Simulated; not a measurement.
Take ZnInGaO4 (space group R3m, No. 160; a = 3.3148 Å, c = 25.7511 Å (hexagonal axes)) as the base. This is an ordered model cell with Ga and Zn in separate layers; in the real crystal they share one kind of site at random.

Computed with PBEsol (PAW, spin-orbit coupling left out).

One change was made to it. Results:

The valence-band top at Γ (three highest levels, from the VBM) goes from 0.00, 0.00, -0.57 eV to 0.00, 0.00, -0.61 eV; the density rises by 0.16 g/cm³ to 6.54 g/cm³; the shortest interatomic distance shrinks by 0.029 bohr, from 3.617 bohr to 3.588 bohr.

Task: Name the change that was made.
A. pressure 0.9 GPa
B. pressure 15 GPa
C. pressure 4.5 GPa
D. pressure 9 GPa
E. pressure 22.5 GPa

Result: C, pressure 4.5 GPa. For comparison, the valence-band top at Γ in the other runs: pressure 15 GPa gives 0.00, 0.00, -0.71 eV; pressure 0.9 GPa gives 0.00, 0.00, -0.58 eV; pressure 22.5 GPa gives 0.00, 0.00, -0.77 eV; pressure 9 GPa gives 0.00, 0.00, -0.66 eV.

The levels and masses belong to the bands next to the band gap. Load acts through the strain it causes; cell and atoms are relaxed under it. Stability against distortions was not tested. Competing high-pressure phases were not computed.
